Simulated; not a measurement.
Start of a relaxation of bcc Mo (0 0 1) on polar orthorhombic HfO2 (1 0 0), half a monolayer of H at both interfaces (film strained to the substrate, started from cuts of the bulks and a machine-learned relaxation; slabs Hf20O44 and Mo30H4, which can lie off the formulas), prepared with a machine-learned potential:

```
CELL_PARAMETERS angstrom
      7.19152     0.00000    -0.03683
     -0.04545     7.19138    -0.04942
      2.28150    -3.17734    25.03961
ATOMIC_POSITIONS crystal
  Hf 0.24246 0.00752 0.06754
  Hf 0.80032 0.51818 0.06129
  Hf 0.45282 0.79027 0.15781
  Hf 0.94872 0.29035 0.15831
  Hf 0.74770 0.97854 0.05301
  Hf 0.30762 0.47072 0.05832
  Hf 0.42823 0.30401 0.18160
  Hf 0.93606 0.80736 0.18338
  O  0.00571 0.00622 0.13385
  O  0.48570 0.50416 0.13104
  O  0.29007 0.74595 0.08769
  O  0.79760 0.24841 0.08374
  O  0.70192 0.26363 0.20031
  O  0.20876 0.76813 0.20304
  O  0.56471 0.46336 0.02104
  O  0.02391 0.93951 0.02381
  O  0.49773 0.98151 0.02290
  O  0.05877 0.49874 0.02480
  O  0.27582 0.21691 0.99871
  O  0.78282 0.71459 0.99588
  O  0.20534 0.27980 0.10412
  O  0.70778 0.78046 0.10045
  O  0.44292 0.05084 0.13219
  O  0.92922 0.55318 0.13526
  Hf 0.15793 0.10923 0.29550
  Hf 0.65875 0.61404 0.29513
  Hf 0.40077 0.91646 0.38445
  Hf 0.89652 0.41149 0.38243
  Hf 0.65728 0.10173 0.26948
  Hf 0.16106 0.60062 0.27062
  Hf 0.39314 0.40567 0.40513
  Hf 0.90512 0.90288 0.40654
  O  0.95393 0.11927 0.36326
  O  0.45281 0.62352 0.36362
  O  0.20631 0.84629 0.31865
  O  0.71131 0.34870 0.31410
  O  0.65708 0.34252 0.42292
  O  0.16445 0.87482 0.43374
  O  0.44510 0.53911 0.24723
  O  0.94309 0.04088 0.24786
  O  0.39317 0.12524 0.24392
  O  0.89790 0.63081 0.24570
  O  0.15176 0.35892 0.20835
  O  0.65725 0.85700 0.20724
  O  0.11863 0.39433 0.31794
  O  0.61501 0.89775 0.31758
  O  0.36977 0.16580 0.35214
  O  0.86881 0.66552 0.35328
  Hf 0.15030 0.12265 0.50810
  Hf 0.63024 0.69092 0.50706
  Hf 0.61270 0.18152 0.49391
  Hf 0.08942 0.62607 0.50298
  O  0.16625 0.88806 0.54380
  O  0.65848 0.43659 0.52541
  O  0.37767 0.60173 0.47977
  O  0.89467 0.10092 0.47865
  O  0.36298 0.17153 0.45480
  O  0.86473 0.66883 0.45638
  O  0.11480 0.43021 0.43003
  O  0.62153 0.91905 0.43154
  O  0.06608 0.39231 0.54124
  O  0.60049 0.96583 0.54203
  O  0.37905 0.22370 0.55702
  O  0.85265 0.71743 0.55906
  Mo 0.65812 0.44798 0.68520
  Mo 0.84300 0.07442 0.68350
  Mo 0.24477 0.25993 0.69343
  Mo 0.44995 0.87071 0.69215
  Mo 0.05578 0.66774 0.69264
  Mo 0.50033 0.12456 0.61735
  Mo 0.77225 0.73994 0.63505
  Mo 0.14935 0.92877 0.62947
  Mo 0.38281 0.54915 0.63954
  Mo 0.02183 0.36335 0.62605
  Mo 0.61306 0.52905 0.81457
  Mo 0.81609 0.12550 0.81119
  Mo 0.21542 0.33542 0.81650
  Mo 0.41949 0.92532 0.81502
  Mo 0.01657 0.72741 0.81504
  Mo 0.53524 0.19881 0.75090
  Mo 0.73076 0.79686 0.75235
  Mo 0.12928 0.99832 0.75312
  Mo 0.33540 0.59867 0.75502
  Mo 0.92871 0.39575 0.75157
  Mo 0.60705 0.57097 0.94368
  Mo 0.77989 0.18491 0.92490
  Mo 0.14623 0.35860 0.94287
  Mo 0.41547 0.01013 0.94307
  Mo 0.98904 0.81616 0.94219
  Mo 0.48821 0.26045 0.87375
  Mo 0.70053 0.85192 0.87547
  Mo 0.10778 0.05123 0.87283
  Mo 0.29754 0.65943 0.88320
  Mo 0.90242 0.46073 0.87473
  H  0.76153 0.24035 0.63662
  H  0.50187 0.74879 0.61436
  H  0.33886 0.54977 0.94399
  H  0.99919 0.11169 0.94828
```

Calculation: PBE (plane waves to 420 eV, PAW). No spin–orbit coupling; the runs are not spin-polarised. Its k-point mesh 4×4×1, Fermi–Dirac width 0.05 eV.

Held fixed: cell quantities a, b, gamma; free forces relaxed under 0.04 eV/Å.

What does it relax into, and how much energy is released?

The energy falls by 4.249 eV, and the end has space group P1.

```
CELL_PARAMETERS angstrom
      7.19157     0.00047     0.02545
     -0.04546     7.19130    -0.05929
      2.49452    -3.21521    24.32709
ATOMIC_POSITIONS crystal
  Hf 0.24782 0.00644 0.06512
  Hf 0.82068 0.51187 0.06076
  Hf 0.46675 0.79274 0.15911
  Hf 0.96374 0.29104 0.16186
  Hf 0.74089 0.97706 0.05526
  Hf 0.33834 0.46240 0.05573
  Hf 0.43888 0.29432 0.17714
  Hf 0.93959 0.79553 0.17859
  O  0.04842 0.00822 0.13728
  O  0.52279 0.50517 0.12790
  O  0.33363 0.74433 0.08295
  O  0.83149 0.23980 0.08434
  O  0.71002 0.24265 0.19972
  O  0.21424 0.74257 0.19950
  O  0.60340 0.39616 0.01318
  O  0.02534 0.91843 0.02461
  O  0.51034 0.99061 0.01399
  O  0.08362 0.51510 0.02571
  O  0.26171 0.20847 0.00402
  O  0.75662 0.70629 0.00319
  O  0.24754 0.28107 0.11055
  O  0.75345 0.78261 0.10981
  O  0.49492 0.04029 0.12390
  O  0.97008 0.53835 0.13126
  Hf 0.16542 0.12047 0.28725
  Hf 0.66541 0.62401 0.28686
  Hf 0.38248 0.91696 0.38380
  Hf 0.88458 0.41724 0.38134
  Hf 0.65632 0.10011 0.27328
  Hf 0.16098 0.59981 0.27264
  Hf 0.37083 0.41089 0.39890
  Hf 0.86790 0.90808 0.39787
  O  0.95635 0.12874 0.35965
  O  0.45560 0.63018 0.35970
  O  0.22724 0.85641 0.31291
  O  0.72210 0.35886 0.31168
  O  0.63542 0.35245 0.42507
  O  0.12751 0.88721 0.42992
  O  0.44551 0.51658 0.24616
  O  0.93911 0.01819 0.24908
  O  0.41225 0.07923 0.23431
  O  0.91387 0.58245 0.23684
  O  0.16462 0.31302 0.21815
  O  0.66173 0.81110 0.21805
  O  0.15644 0.39734 0.32554
  O  0.65506 0.90046 0.32776
  O  0.40125 0.15788 0.34452
  O  0.90714 0.66162 0.34305
  Hf 0.10889 0.13383 0.50418
  Hf 0.59956 0.71702 0.50279
  Hf 0.58395 0.20039 0.49573
  Hf 0.06399 0.63930 0.49886
  O  0.13985 0.90223 0.54118
  O  0.54795 0.46152 0.53937
  O  0.35470 0.62066 0.47226
  O  0.85681 0.11895 0.47537
  O  0.34469 0.17302 0.45484
  O  0.83830 0.66278 0.44862
  O  0.09707 0.41862 0.43184
  O  0.59503 0.91201 0.43646
  O  0.04970 0.40797 0.54015
  O  0.56167 0.98298 0.54389
  O  0.29525 0.22112 0.57841
  O  0.82116 0.71459 0.55095
  Mo 0.66228 0.46570 0.68624
  Mo 0.85775 0.06931 0.68572
  Mo 0.25605 0.27178 0.69368
  Mo 0.45415 0.86856 0.68642
  Mo 0.06326 0.66994 0.68544
  Mo 0.53139 0.12042 0.62454
  Mo 0.78874 0.74186 0.63166
  Mo 0.15826 0.97908 0.62405
  Mo 0.40589 0.48821 0.61863
  Mo 0.03007 0.36226 0.62285
  Mo 0.61433 0.53050 0.81658
  Mo 0.81417 0.12987 0.81490
  Mo 0.21284 0.33210 0.81752
  Mo 0.41229 0.92795 0.81606
  Mo 0.01472 0.73055 0.81598
  Mo 0.53476 0.19894 0.75399
  Mo 0.73404 0.80105 0.75576
  Mo 0.13292 0.99832 0.75398
  Mo 0.33915 0.60143 0.75373
  Mo 0.93595 0.40477 0.75427
  Mo 0.58208 0.58002 0.94606
  Mo 0.75097 0.19784 0.94178
  Mo 0.16949 0.37572 0.94649
  Mo 0.38189 0.01185 0.94167
  Mo 0.96783 0.79610 0.94389
  Mo 0.49070 0.25841 0.87918
  Mo 0.69782 0.86404 0.88141
  Mo 0.08163 0.05864 0.88158
  Mo 0.29287 0.66705 0.88392
  Mo 0.89046 0.45951 0.88146
  H  0.77640 0.24724 0.63339
  H  0.50679 0.72866 0.61528
  H  0.31889 0.60208 0.95687
  H  0.99671 0.17752 0.95854
```
